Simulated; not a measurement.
Consider a periodic stack without vacuum, zinc-blende CuI (1 1 1) on diamond (1 1 1) (film strained to the substrate, started from cuts of the bulks and a machine-learned relaxation; slabs C42 and Cu4I4, which can lie off the formulas): substrate slab C42, film Cu4I4, surface cells [[1, 1], [-2, 1]] and [[1, -1], [0, 1]], film strained by +1.7 and +1.7 %, outermost planes C/C and Cu/I as cut, which need not be the usual terminations and can put a slab off its formula. Its start:

```
Cu2C21I2
1.0
    4.37424     0.00000    -0.00289
   -2.18712     3.78820    -0.00072
   -1.65968     0.29896    29.28188
C Cu I
42 4 4
Direct
  0.53133   0.53256   0.03936
  0.44481   0.17853   0.04165
  0.79763   0.26566   0.03931
  0.60730   0.65478   0.08867
  0.29246   0.00615   0.08849
  0.94098   0.32081   0.08860
  0.95813   0.66503   0.10467
  0.61745   0.98651   0.10690
  0.28083   0.32342   0.10688
  0.97173   0.65586   0.15801
  0.63570   0.98363   0.15915
  0.29991   0.31936   0.15913
  0.30779   0.65142   0.17662
  0.97515   0.98406   0.17662
  0.64272   0.31922   0.17618
  0.32645   0.64760   0.22935
  0.99352   0.98054   0.22935
  0.66069   0.31491   0.22904
  0.66612   0.64605   0.24682
  0.33359   0.98032   0.24681
  0.99932   0.31285   0.24682
  0.68494   0.64224   0.29959
  0.35239   0.97698   0.29959
  0.01765   0.30953   0.29959
  0.02588   0.64307   0.31718
  0.69122   0.97362   0.31718
  0.35645   0.30840   0.31718
  0.04519   0.64006   0.37004
  0.71014   0.96968   0.37000
  0.37484   0.30502   0.37001
  0.38364   0.63754   0.38874
  0.05059   0.97061   0.38875
  0.71512   0.30321   0.38591
  0.40326   0.63439   0.44262
  0.07038   0.96744   0.44265
  0.73316   0.29965   0.43653
  0.74280   0.61997   0.45832
  0.42164   0.97893   0.45868
  0.06271   0.30023   0.45837
  0.76968   0.49410   0.50726
  0.57501   0.11192   0.50853
  0.95806   0.30782   0.50749
  0.54152   0.05751   0.57280
  0.97940   0.77488   0.69736
  0.35601   0.43366   0.81410
  0.73176   0.09186   0.92974
  0.91273   0.75791   0.60730
  0.31926   0.43759   0.72359
  0.69764   0.09850   0.83800
  0.07079   0.75575   0.94812
```

The start was prepared with a machine-learned potential, and the result is one local minimum, with the in-plane cell held and forces under 0.04 eV/Å; the film can end far from its bulk form.

Level of theory: PBE (plane waves to 420 eV, PAW). Spin–orbit coupling is left out; PBE gaps are too small against experiment. Its k-point mesh 6×6×1, Fermi–Dirac width 0.05 eV.

Predict the relaxed interface.


```
Item                                                                                                             Result
-------------------------------------------------------------------------------  --------------------------------------
interface area                                                                                                  16.6 Å²
period                                                                                                          29.27 Å
heights between the nearest atoms of the two slabs at the two interfaces                                1.18 and 2.32 Å
C–Cu contacts across the interfaces within 1.22 times the sum of covalent radii                          3, mean 2.11 Å
C–I contacts across the interfaces within 1.22 times the sum of covalent radii                           1, mean 2.51 Å
two interfaces                                                                   unlike, so that offsets are their mean
spin-polarised check at this geometry                                                   keeps a moment, energy -0.06 eV
slope of the mean potential energy in the substrate                                                     +11.2 MV/cm × e
```
